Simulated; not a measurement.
Start of a relaxation of (ZnO)2/(CdO)4 wurtzite (0001) superlattice on ZnO (CdO held in this type, which need not be the stable form):

```
CELL_PARAMETERS angstrom
      3.27948     0.00000     0.00000
     -1.63974     2.84012     0.00000
      0.00000     0.00000    17.78070
ATOMIC_POSITIONS crystal
  Zn 0.33333 0.66667 0.00000
  O  0.33333 0.66667 0.11195
  Zn 0.66667 0.33333 0.14886
  O  0.66667 0.33333 0.26081
  Cd 0.33333 0.66667 0.30435
  O  0.33333 0.66667 0.43638
  Cd 0.66667 0.33333 0.47992
  O  0.66667 0.33333 0.61195
  Cd 0.33333 0.66667 0.65549
  O  0.33333 0.66667 0.78751
  Cd 0.66667 0.33333 0.83105
  O  0.66667 0.33333 0.96308
```

All values below come from PBE (plane waves to 420 eV, PAW). No spin–orbit coupling. Its k-point mesh 12×12×2, Fermi–Dirac width 0.01 eV.

Held fixed: cell quantities a, b, angles; free forces relaxed under 0.02 eV/Å.

Problem. What does it relax into, and how much energy is released?

Solution. The energy falls by 1.257 eV, and the end has space group P3m1, which the start had and the run cannot lower.

```
CELL_PARAMETERS angstrom
      3.27948     0.00000     0.00000
     -1.63974     2.84012     0.00000
      0.00000     0.00000    18.28890
ATOMIC_POSITIONS crystal
  Zn 0.33333 0.66667 0.00038
  O  0.33333 0.66667 0.10733
  Zn 0.66667 0.33333 0.14645
  O  0.66667 0.33333 0.25215
  Cd 0.33333 0.66667 0.31109
  O  0.33333 0.66667 0.42892
  Cd 0.66667 0.33333 0.48800
  O  0.66667 0.33333 0.60590
  Cd 0.33333 0.66667 0.66488
  O  0.33333 0.66667 0.78292
  Cd 0.66667 0.33333 0.84184
  O  0.66667 0.33333 0.96150
```
